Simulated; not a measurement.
## Response to strain in Mg2Sn

Take Mg$_{2}$Sn (space group Fm-3m, No. 225; a = 6.6638 Å; relaxed with 0.1 eV smearing) as the base. Axes: x, y, z lie along the cube axes.

Strains are applied to the cell and any free atomic positions relax; under biaxial strain the out-of-plane vector relaxes too.

Computed with LDA (PAW; 420 eV plane waves; no spin-orbit coupling).

Candidates:
(a) biaxial strain −2.00 %, plane normal [001], relaxed out of plane
(b) biaxial strain +2.00 %, plane normal [001], relaxed out of plane
(c) biaxial strain +0.50 %, plane normal [001], relaxed out of plane
(d) biaxial strain +3.00 %, plane normal [001], relaxed out of plane
(e) biaxial strain −1.50 %, plane normal [001], relaxed out of plane

Order them by out-of-plane strain, highest first.

(a) biaxial strain −2.00 %, plane normal [001], relaxed out of plane (+1.48 %), (e) biaxial strain −1.50 %, plane normal [001], relaxed out of plane (+1.11 %), (c) biaxial strain +0.50 %, plane normal [001], relaxed out of plane (-0.36 %), (b) biaxial strain +2.00 %, plane normal [001], relaxed out of plane (-1.48 %), (d) biaxial strain +3.00 %, plane normal [001], relaxed out of plane (-2.21 %)

Stability against distortions was not tested.
